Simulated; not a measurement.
**A computed series for W: response to strain**

The parent structure is W in the bcc (W type) structure (space group Im-3m, No. 229; a = 3.184 Å; relaxed with 0.1 eV smearing). Axes: x, y, z lie along the cube axes.

Strains are applied to the cell and any free atomic positions relax; under biaxial strain the out-of-plane vector relaxes too.

Computed with DFT with PBE, PAW potentials and a 420 eV plane-wave cutoff, no spin-orbit coupling, earlier PAW set.

Notes on the quantities. pressure: mean of the normal stresses, compression positive; energy relative to the base: free energy F.

| change | pressure | energy relative to the base | volume per atom |
|---|---|---|---|
| base | 0.0 GPa | 0 meV/atom | 16.14 Å³ |
| biaxial strain −1.75 %, plane normal [001], relaxed out of plane | 6.7 GPa | +18 meV/atom | 15.81 Å³ |
| biaxial strain −0.43 %, plane normal [001], relaxed out of plane | 1.6 GPa | +1.0 meV/atom | 16.06 Å³ |
| biaxial strain +0.25 %, plane normal [001], relaxed out of plane | -0.9 GPa | +0.3 meV/atom | 16.19 Å³ |
| biaxial strain −2.72 %, plane normal [111], relaxed out of plane | 10.1 GPa | +41 meV/atom | 15.67 Å³ |
| isotropic strain −2.19 % | 23.1 GPa | +71 meV/atom | 15.10 Å³ |
| isotropic strain −0.74 % | 7.1 GPa | +7.7 meV/atom | 15.78 Å³ |
| isotropic strain −0.70 % | 6.7 GPa | +6.9 meV/atom | 15.80 Å³ |
| uniaxial strain ε_yy = −5.87 % | 21.4 GPa | +101 meV/atom | 15.19 Å³ |
| tensor shear ε_xz = +0.39 % | 0.0 GPa | +0.4 meV/atom | 16.14 Å³ |

Stability against distortions was not tested. All final runs are without spin polarisation.
